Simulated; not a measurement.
```xyz
16
Lattice="4.0291 0.0000 0.0000 -2.0145 3.4893 0.0000 0.0000 0.0000 32.3080" Properties=species:S:1:pos:R:3 pbc="T T T"
Se     2.0145     1.1631     9.3494
In     0.0000     2.3262    10.6460
In     0.0000     2.3262    13.4871
Se     2.0145     1.1631    14.9506
Ni    -0.6734     3.4899    17.0395
Ni     1.3445     2.3275    17.0395
Ni    -0.6711     1.1612    17.0395
Ni     2.0145     1.1631    19.1352
Ni     2.0145     3.4893    19.1072
Ni     0.0000     2.3262    19.1053
Ni     0.6715     3.4893    21.1935
Ni    -1.3430     2.3262    21.1935
Ni     0.6715     1.1631    21.1935
Ni    -0.6715     3.4893    23.2684
Ni     1.3430     2.3262    23.2684
Ni    -0.6715     1.1631    23.2684
```
Starting moments (μB, in the order of the record's atoms Se In In Se Ni Ni Ni Ni Ni Ni Ni Ni Ni Ni Ni Ni): 0.0 0.0 0.0 0.0 0.7 0.7 0.7 0.7 0.7 0.7 0.7 0.7 0.7 0.7 0.7 0.7.

The numbers are results of PBE+D3(BJ) (plane waves to 420 eV, PAW), not measurements. No spin–orbit coupling. Its k-point mesh 9×9×1, Fermi–Dirac width 0.05 eV. A dipole correction is on.

Task: Name the layers and their stacking, and give its binding and band alignment.

Result: Ni-slab (√3×√3) on InSe (1×1), started at parallel, shifted by (2/3,1/3) (with Se of the lower layer towards Ni of the upper; layers strained to one cell; started ferromagnetic); the local minimum reached from a spacing of 2.9 Å, and another start can end elsewhere.
| Item | Value |
|---|---|
| step of the vacuum level across the stack (top less bottom) | +0.57 eV |
| in-plane strain of Ni-slab against the same thin slab relaxed alone | -4.5 % |
| interaction energy of the frozen layers | -83.7 meV/Å² |
| interaction energy without the D3 term at this geometry | -25.0 meV/Å² |
| work functions of the lower and upper faces | 4.70 and 5.27 eV |
| estimate of the barrier from a rigid shift of the sheet's edges | withheld, since binding this strong or this close can mix the sheet's bands with the metal's |
| work function of the free Ni-slab face | 5.27 eV |
| electron barrier by the Schottky–Mott rule, from the layers frozen as in the stack | 0.66 eV |
